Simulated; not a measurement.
Worked sum: energy of one form of As over another

This concerns the energy of one form of As over another. The value is E(A) − E(B), in meV per atom.

A: As (diamond, Fd-3m), 2 atoms in the cell; this is a structure built by hand that this text hasn't matched to a measured one.
```yaml
crystal:
  lattice:
    - [0.00000, 3.01273, 3.01273]
    - [3.01273, 0.00000, 3.01273]
    - [3.01273, 3.01273, 0.00000]
  atoms:
    - { symbol: As, position: [0.00000, 0.00000, 0.00000] }
    - { symbol: As, position: [0.25000, 0.25000, 0.25000] }
```

B: As (R-3m), 2 atoms in the cell.
```
As
1.0
   -1.89190     3.27687     0.00000
   -3.78381     0.00000     0.00000
   -1.89190     1.09229     3.36725
As
2
Direct
  0.76968   0.76968   0.69095
  0.23032   0.23032   0.30905
```

The program with PAW potentials; structures come from PBE+D3(BJ) relaxations, nuclei static, no net charge. The program runs with its default PAW set. Other levels take these structures. The lattices are those relaxed with PBE+D3(BJ), so at other levels the solids can be strained, which adds to the spread. No phonons were computed, so the higher form may be unstable once its symmetry is let go.

Total energies of the cells in eV, at zero smearing width. They compare only within one column; the weights balance every element.

```csv
cell,atoms,weight,PBE+D3(BJ),PBEsol
A: As (diamond),2,+1,-9712.25665,-9625.26010
B: As (R-3m),2,−1,-9713.10870,-9626.04734
```

PBE+D3(BJ): (-9712.25665) − (-9713.10870) = 0.852 eV; dividing by 2 atoms gives 426 meV/atom.

PBEsol: (-9625.26010) − (-9626.04734) = 0.787 eV; dividing by 2 atoms gives 394 meV/atom.

What follows from the PBE+D3(BJ) value: Against the thermal energy at 300 K, k_BT = 25.9 meV, the difference of 426.0 meV per atom is 16 k_BT. To turn the order at 1000 K, where k_BT = 86.2 meV, the higher one would need 4.9 k_B per atom more entropy.
